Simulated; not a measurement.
Functionals compared on OH on the 1x1 (101) surface of anatase TiO2 (cut with top plane O), one in a 2x1 cell, started at the site 'top O', in the program (plane waves, PAW). The structure was relaxed with PBE; the other rows are single points on it, each with its references at the same level. Cutoff 420 eV (500 eV for r2SCAN). The points keep PBE's geometry, so the relaxation of a polaron and the settling of charge on one site are left out.

Model: 38-atom slab, 9.4 Å thick at the start under the adsorbate (thin: gaps and levels are the slab's own), 3x4x1 mesh, Fermi-Dirac 0.01 eV, dipole correction, 14 atoms held, the rest relaxed; no symmetry held; spin-polarised, ending with about 1.0 μB a cell; orders that need a larger cell were not tried, no spin-orbit, no U, no dispersion correction. At the end it is bonded to Ti. In PBE this state lies 0.06 eV over the lowest of the starts that converged ('top O #2'). These notes are the PBE run's. r2SCAN: The program's check for a lower electronic state was not made. Adsorption energies are against H2O(g) − ½ H2(g). A negative adsorption energy means that the adsorbate is more stable on the surface than in its reference.

```json
[
 {"functional": "PBE", "adsorption energy (eV)": "2.35", "gap of the slab on its k-mesh (eV)": "0.80", "highest filled level below the top vacuum level (eV)": "7.13", "magnetic moment of the cell (μB)": "1.00", "rough cost of the single point": "–"},
 {"functional": "RPBE", "adsorption energy (eV)": "2.46", "gap of the slab on its k-mesh (eV)": "0.84", "highest filled level below the top vacuum level (eV)": "7.01", "magnetic moment of the cell (μB)": "1.00", "rough cost of the single point": "roughly 9 core-minutes"},
 {"functional": "r2SCAN", "adsorption energy (eV)": "2.17", "gap of the slab on its k-mesh (eV)": "1.39", "highest filled level below the top vacuum level (eV)": "7.30", "magnetic moment of the cell (μB)": "1.00", "rough cost of the single point": "around 15 core-minutes (rough)"}
]
```

The program is a first-principles code.
